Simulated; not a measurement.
Start of a relaxation of (Ge)8/(GaAs)12 zinc blende (110) superlattice on InP:

```yaml
crystal:
  lattice:
    - [4.21475, 0.00000, 0.00000]
    - [0.00000, 5.95575, 0.00000]
    - [0.00000, 0.00000, 39.67098]
  atoms:
    - { symbol: Ge, position: [0.00000, 0.00000, 0.00000] }
    - { symbol: Ge, position: [0.50000, 0.25000, 0.00000] }
    - { symbol: Ge, position: [0.50000, 0.50000, 0.05009] }
    - { symbol: Ge, position: [0.00000, 0.75000, 0.05009] }
    - { symbol: Ge, position: [0.00000, 0.00000, 0.10018] }
    - { symbol: Ge, position: [0.50000, 0.25000, 0.10018] }
    - { symbol: Ge, position: [0.50000, 0.50000, 0.15027] }
    - { symbol: Ge, position: [0.00000, 0.75000, 0.15027] }
    - { symbol: Ge, position: [0.00000, 0.00000, 0.20036] }
    - { symbol: Ge, position: [0.50000, 0.25000, 0.20036] }
    - { symbol: Ge, position: [0.50000, 0.50000, 0.25045] }
    - { symbol: Ge, position: [0.00000, 0.75000, 0.25045] }
    - { symbol: Ge, position: [0.00000, 0.00000, 0.30055] }
    - { symbol: Ge, position: [0.50000, 0.25000, 0.30055] }
    - { symbol: Ge, position: [0.50000, 0.50000, 0.35064] }
    - { symbol: Ge, position: [0.00000, 0.75000, 0.35064] }
    - { symbol: Ga, position: [0.00000, 0.00000, 0.40065] }
    - { symbol: As, position: [0.50000, 0.25000, 0.40065] }
    - { symbol: Ga, position: [0.50000, 0.50000, 0.45059] }
    - { symbol: As, position: [0.00000, 0.75000, 0.45059] }
    - { symbol: Ga, position: [0.00000, 0.00000, 0.50053] }
    - { symbol: As, position: [0.50000, 0.25000, 0.50053] }
    - { symbol: Ga, position: [0.50000, 0.50000, 0.55047] }
    - { symbol: As, position: [0.00000, 0.75000, 0.55047] }
    - { symbol: Ga, position: [0.00000, 0.00000, 0.60041] }
    - { symbol: As, position: [0.50000, 0.25000, 0.60041] }
    - { symbol: Ga, position: [0.50000, 0.50000, 0.65035] }
    - { symbol: As, position: [0.00000, 0.75000, 0.65035] }
    - { symbol: Ga, position: [0.00000, 0.00000, 0.70029] }
    - { symbol: As, position: [0.50000, 0.25000, 0.70029] }
    - { symbol: Ga, position: [0.50000, 0.50000, 0.75023] }
    - { symbol: As, position: [0.00000, 0.75000, 0.75023] }
    - { symbol: Ga, position: [0.00000, 0.00000, 0.80017] }
    - { symbol: As, position: [0.50000, 0.25000, 0.80017] }
    - { symbol: Ga, position: [0.50000, 0.50000, 0.85011] }
    - { symbol: As, position: [0.00000, 0.75000, 0.85011] }
    - { symbol: Ga, position: [0.00000, 0.00000, 0.90005] }
    - { symbol: As, position: [0.50000, 0.25000, 0.90005] }
    - { symbol: Ga, position: [0.50000, 0.50000, 0.94998] }
    - { symbol: As, position: [0.00000, 0.75000, 0.94998] }
```

The numbers are results of PBE (plane waves to 420 eV, PAW), not measurements. Spin–orbit coupling is left out. Its k-point mesh 7×5×1, Fermi–Dirac width 0.01 eV.

Held fixed: cell quantities a, b, angles; free forces relaxed under 0.02 eV/Å.

Question: What does it relax into, and how much energy is released?

Answer: The energy falls by 0.203 eV, and the end has space group Pmn2_1, which the start had and the run cannot lower.

```yaml
crystal:
  lattice:
    - [4.21475, 0.00000, 0.00000]
    - [0.00000, 5.95575, 0.00000]
    - [0.00000, 0.00000, 40.09024]
  atoms:
    - { symbol: Ge, position: [0.00000, 0.99724, 0.00059] }
    - { symbol: Ge, position: [0.50000, 0.24065, 0.99939] }
    - { symbol: Ge, position: [0.50000, 0.48836, 0.05014] }
    - { symbol: Ge, position: [0.00000, 0.73229, 0.04992] }
    - { symbol: Ge, position: [0.00000, 0.99076, 0.09991] }
    - { symbol: Ge, position: [0.50000, 0.23454, 0.10041] }
    - { symbol: Ge, position: [0.50000, 0.49078, 0.15046] }
    - { symbol: Ge, position: [0.00000, 0.73442, 0.15007] }
    - { symbol: Ge, position: [0.00000, 0.99078, 0.20018] }
    - { symbol: Ge, position: [0.50000, 0.23442, 0.20057] }
    - { symbol: Ge, position: [0.50000, 0.49076, 0.25073] }
    - { symbol: Ge, position: [0.00000, 0.73454, 0.25022] }
    - { symbol: Ge, position: [0.00000, 0.98836, 0.30050] }
    - { symbol: Ge, position: [0.50000, 0.23229, 0.30071] }
    - { symbol: Ge, position: [0.50000, 0.49724, 0.35004] }
    - { symbol: Ge, position: [0.00000, 0.74065, 0.35125] }
    - { symbol: Ga, position: [0.00000, 0.00452, 0.40014] }
    - { symbol: As, position: [0.50000, 0.25175, 0.40117] }
    - { symbol: Ga, position: [0.50000, 0.51369, 0.45083] }
    - { symbol: As, position: [0.00000, 0.75684, 0.45101] }
    - { symbol: Ga, position: [0.00000, 0.01114, 0.50093] }
    - { symbol: As, position: [0.50000, 0.25510, 0.50054] }
    - { symbol: Ga, position: [0.50000, 0.51096, 0.55050] }
    - { symbol: As, position: [0.00000, 0.75506, 0.55074] }
    - { symbol: Ga, position: [0.00000, 0.01084, 0.60058] }
    - { symbol: As, position: [0.50000, 0.25511, 0.60042] }
    - { symbol: Ga, position: [0.50000, 0.51087, 0.65031] }
    - { symbol: As, position: [0.00000, 0.75509, 0.65045] }
    - { symbol: Ga, position: [0.00000, 0.01087, 0.70033] }
    - { symbol: As, position: [0.50000, 0.25509, 0.70019] }
    - { symbol: Ga, position: [0.50000, 0.51084, 0.75005] }
    - { symbol: As, position: [0.00000, 0.75511, 0.75021] }
    - { symbol: Ga, position: [0.00000, 0.01096, 0.80014] }
    - { symbol: As, position: [0.50000, 0.25506, 0.79990] }
    - { symbol: Ga, position: [0.50000, 0.51114, 0.84971] }
    - { symbol: As, position: [0.00000, 0.75510, 0.85010] }
    - { symbol: Ga, position: [0.00000, 0.01369, 0.89981] }
    - { symbol: As, position: [0.50000, 0.25684, 0.89963] }
    - { symbol: Ga, position: [0.50000, 0.50452, 0.95050] }
    - { symbol: As, position: [0.00000, 0.75175, 0.94947] }
```
